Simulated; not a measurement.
Take Zr in the hcp (Mg type) structure (space group P6_3/mmc, No. 194; a = 3.2443 Å, c = 5.1580 Å; relaxed with 0.1 eV smearing) as the base. Axes: x lies along a and z along c of the hexagonal cell.

Calculations: r2SCAN (plane waves to 500 eV, PAW, no spin-orbit coupling).

For the base:

```
Property                        Result
-----------------------------  -------
Shortest interatomic distance  3.187 Å
```

The change: tensile biaxial strain of 0.50 % in the plane normal to [001], as in epitaxy on a mismatched substrate; the out-of-plane cell vector and the atoms relax.

Task: How does this affect the in-plane stress, out-of-plane strain and shortest interatomic distance?

Result: The mean in-plane stress (compression positive) comes out as -0.8 GPa; the out-of-plane strain is -0.36 %; the shortest interatomic distance falls by 0.002 Å (3.187 Å → 3.185 Å).

Whether these cells are dynamically stable was not tested. The final runs are not spin-polarised.

The program is a quantum-chemistry and plane-wave code.
